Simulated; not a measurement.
## A computed series for TiB2: response to strain

Consider TiB₂ (space group P6/mmm, No. 191; a = 3.0174 Å, c = 3.1851 Å). Axes: x lies along a and z along c of the hexagonal cell.

Strains are applied to the cell and any free atomic positions relax.

Calculations: PBEsol (plane waves to 420 eV, PAW, without spin-orbit coupling).

Candidates:
(a) uniaxial strain ε_xx = +1.50 %
(b) uniaxial strain ε_xx = −1.00 %
(c) uniaxial strain ε_xx = −2.00 %

Notes on the quantities. energy relative to the base: free energy F.

Problem. Order them by energy relative to the base, lowest first.

Solution. (b) uniaxial strain ε_xx = −1.00 % (+1.8 meV/atom), (a) uniaxial strain ε_xx = +1.50 % (+3.9 meV/atom), (c) uniaxial strain ε_xx = −2.00 % (+7.3 meV/atom)

The mesh was chosen for an insulator and is coarse for the gapless case. Without a gap, meshes like the base's 13×13×10 leave anisotropic stresses uncertain by several tenths of a GPa, and small strain energies with them. Whether these cells are dynamically stable was not tested. The final runs are not spin-polarised.

The program is a quantum-chemistry and plane-wave code.
